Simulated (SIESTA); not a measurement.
# Several settings converged on TiC (I4mm, 2 atoms in the cell)

```
TiC
1.0
    0.00000     2.15850     2.15850
    2.15850     0.00000     2.15850
    2.15850     2.15850     0.00000
Ti C
1 1
Direct
  0.01158   0.01158   0.98842
  0.50000   0.50000   0.50000
```

Base method: SIESTA with GGA PBE, numerical atomic orbitals TZP, PseudoDojo PBE standard norm-conserving potentials (rewritten from UPF to PSML).

Base settings: XC.functional = GGA; XC.authors = PBE; potentials = PseudoDojo PBE standard; PAO.BasisSize = TZP; PAO.EnergyShift = 0.01 Ry; MeshCutoff = 300 Ry; kgrid.MonkhorstPack = 5 5 5; OccupationFunction = FD; ElectronicTemperature = 0.1 eV; MaxSCFIterations = 150.

**The cutoff of the real-space grid**

The second cell is the first with its lattice scaled by 0.98.

The k-point mesh stays at the base's, so the ladder's end is converged at best in this setting alone.

Only quantities that move along the ladder and can be compared are tabulated.

```csv
MeshCutoff,free energy less the last step's (meV/atom),energy of the compressed cell less the first (meV/atom),pressure (GPa),largest difference of a force vector from the last step's (eV/Å)
105 Ry (114 Ry used),-16.14,37.44,1.89,0.019
120 Ry (144 Ry used),-7.68,35.46,1.11,0.015
165 Ry (178 Ry used),-2.92,33.34,0.98,0.012
240 Ry (256 Ry used),-0.68,33.41,1.28,0.002
360 Ry (400 Ry used),-0.13,33.48,0.92,0.005
405 Ry (456 Ry used),0.08,33.27,0.77,0.008
525 Ry (577 Ry used),-0.12,33.71,0.88,0.004
720 Ry (1025 Ry used),0.00,33.62,1.06,0.000
```

Coarsest MeshCutoff that holds the free energy within 0.5 meV/atom of the last step, with all finer ones: 360 Ry (400 Ry used); the step before is off by 0.68 meV/atom.

State of the pressure at the end of the ladder: still scattering up and down with the grid, with a rise of 0.29 GPa over the last two steps, so the last step is no safe reference.

The energy difference between the two cells stays within 1 meV/atom of the last step's from 165 Ry on, the total only from 240 Ry on: much of the error is common to both cells and cancels.

**The cutoff for other potential files**

Level: DFT, GGA PBE, numerical atomic orbitals TZP, PseudoDojo PBE stringent norm-conserving potentials (rewritten from UPF to PSML).

In this ladder: pseudopotentials = PseudoDojo PBE stringent. At equal grids the pressures are the same as with the standard files, and the energies nearly so: for Ti and C the two sets act as the same potentials, so this ladder doesn't show what harder potentials would need.

The second cell is the first with its lattice scaled by 0.98.

The k-point mesh stays at the base's, so the ladder's end is converged at best in this setting alone.

Only quantities that move along the ladder and can be compared are tabulated.

```csv
MeshCutoff,free energy less the last step's (meV/atom),energy of the compressed cell less the first (meV/atom),pressure (GPa),largest difference of a force vector from the last step's (eV/Å)
135 Ry (144 Ry used),-7.67,35.46,1.11,0.013
165 Ry (178 Ry used),-2.92,33.34,0.98,0.014
255 Ry (256 Ry used),-0.67,33.41,1.28,0.003
360 Ry (400 Ry used),-0.12,33.48,0.92,0.003
450 Ry (456 Ry used),0.09,33.46,0.77,0.006
600 Ry (712 Ry used),0.00,33.60,0.85,0.000
```

Coarsest MeshCutoff that holds the free energy within 5 meV/atom of the last step, with all finer ones: 165 Ry (178 Ry used); the step before is off by 7.7 meV/atom.

The pressure has no safe reference here either: this ladder ends at 0.85 GPa, while the finer last grid of the first ladder (1025 Ry used) gives 1.06 GPa.

Coarsest MeshCutoff that holds the energy of the compressed cell less the first within 1 meV/atom of the last step, with all finer ones: 165 Ry (178 Ry used); the step before is off by 1.9 meV/atom.

The energy difference between the two cells stays within 1 meV/atom of the last step's from 165 Ry on, the total only from 255 Ry on: much of the error is common to both cells and cancels.

On the base run: the starting cell has typed, rounded lattice constants, without a prior relaxation at this level. Its lattice was rescaled by up to half a per cent. One atom was moved a little off its site on purpose. Spin polarisation is off. Values carry the incompleteness of an atom-centred basis. Without a gap this mesh is coarse (it stands for a supercell whose shortest vector is 15 Å).

Left out of this page: 6 runs of the series outside the window shown, repeating another row's setting, or not comparable.
